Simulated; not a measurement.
(SrTiO3)4/(BaTiO3)6 cubic perovskite (001) superlattice on BaTiO3 (BaTiO3 held in this type, which need not be the stable form; untilted and non-polar, as the cell's symmetry holds it, where a distortion can lie lower), space group P4/mmm.

```yaml
crystal:
  lattice:
    - [4.01929, 0.00000, 0.00000]
    - [0.00000, 4.01929, 0.00000]
    - [0.00000, 0.00000, 39.65436]
  atoms:
    - { symbol: Sr, position: [0.00000, 0.00000, 0.99912] }
    - { symbol: O, position: [0.50000, 0.50000, 0.99911] }
    - { symbol: Ti, position: [0.50000, 0.50000, 0.04817] }
    - { symbol: O, position: [0.50000, 0.00000, 0.04818] }
    - { symbol: O, position: [0.00000, 0.50000, 0.04818] }
    - { symbol: Sr, position: [0.00000, 0.00000, 0.09714] }
    - { symbol: O, position: [0.50000, 0.50000, 0.09714] }
    - { symbol: Ti, position: [0.50000, 0.50000, 0.14615] }
    - { symbol: O, position: [0.50000, 0.00000, 0.14615] }
    - { symbol: O, position: [0.00000, 0.50000, 0.14615] }
    - { symbol: Sr, position: [0.00000, 0.00000, 0.19516] }
    - { symbol: O, position: [0.50000, 0.50000, 0.19515] }
    - { symbol: Ti, position: [0.50000, 0.50000, 0.24413] }
    - { symbol: O, position: [0.50000, 0.00000, 0.24412] }
    - { symbol: O, position: [0.00000, 0.50000, 0.24412] }
    - { symbol: Sr, position: [0.00000, 0.00000, 0.29318] }
    - { symbol: O, position: [0.50000, 0.50000, 0.29319] }
    - { symbol: Ti, position: [0.50000, 0.50000, 0.34200] }
    - { symbol: O, position: [0.50000, 0.00000, 0.34133] }
    - { symbol: O, position: [0.00000, 0.50000, 0.34133] }
    - { symbol: Ba, position: [0.00000, 0.00000, 0.39266] }
    - { symbol: O, position: [0.50000, 0.50000, 0.39282] }
    - { symbol: Ti, position: [0.50000, 0.50000, 0.44340] }
    - { symbol: O, position: [0.50000, 0.00000, 0.44337] }
    - { symbol: O, position: [0.00000, 0.50000, 0.44337] }
    - { symbol: Ba, position: [0.00000, 0.00000, 0.49411] }
    - { symbol: O, position: [0.50000, 0.50000, 0.49412] }
    - { symbol: Ti, position: [0.50000, 0.50000, 0.54478] }
    - { symbol: O, position: [0.50000, 0.00000, 0.54478] }
    - { symbol: O, position: [0.00000, 0.50000, 0.54478] }
    - { symbol: Ba, position: [0.00000, 0.00000, 0.59547] }
    - { symbol: O, position: [0.50000, 0.50000, 0.59547] }
    - { symbol: Ti, position: [0.50000, 0.50000, 0.64615] }
    - { symbol: O, position: [0.50000, 0.00000, 0.64615] }
    - { symbol: O, position: [0.00000, 0.50000, 0.64615] }
    - { symbol: Ba, position: [0.00000, 0.00000, 0.69683] }
    - { symbol: O, position: [0.50000, 0.50000, 0.69683] }
    - { symbol: Ti, position: [0.50000, 0.50000, 0.74751] }
    - { symbol: O, position: [0.50000, 0.00000, 0.74751] }
    - { symbol: O, position: [0.00000, 0.50000, 0.74751] }
    - { symbol: Ba, position: [0.00000, 0.00000, 0.79818] }
    - { symbol: O, position: [0.50000, 0.50000, 0.79818] }
    - { symbol: Ti, position: [0.50000, 0.50000, 0.84889] }
    - { symbol: O, position: [0.50000, 0.00000, 0.84892] }
    - { symbol: O, position: [0.00000, 0.50000, 0.84892] }
    - { symbol: Ba, position: [0.00000, 0.00000, 0.89964] }
    - { symbol: O, position: [0.50000, 0.50000, 0.89947] }
    - { symbol: Ti, position: [0.50000, 0.50000, 0.95029] }
    - { symbol: O, position: [0.50000, 0.00000, 0.95097] }
    - { symbol: O, position: [0.00000, 0.50000, 0.95097] }
```

The numbers are results of PBE (plane waves to 420 eV, PAW), not measurements. Scalar-relativistic, without spin–orbit coupling; the runs are not spin-polarised; PBE gaps are too small against experiment. Its k-point mesh 6×6×1, Fermi–Dirac width 0.01 eV.

Question: List the levels next to the gap at Γ of this cell's own (folded) zone, from the top of the valence band (the table ends after a fixed count of bands, which can cut a degenerate set).

Answer: 
```json
[
 {"band": "v4", "E − E_v (eV)": "-0.300"},
 {"band": "v3", "E − E_v (eV)": "-0.230"},
 {"band": "v2", "E − E_v (eV)": "-0.212"},
 {"band": "v1", "E − E_v (eV)": "-0.212"},
 {"band": "c1", "E − E_v (eV)": "1.726"},
 {"band": "c2", "E − E_v (eV)": "1.740"},
 {"band": "c3", "E − E_v (eV)": "1.756"},
 {"band": "c4", "E − E_v (eV)": "1.756"}
]
```
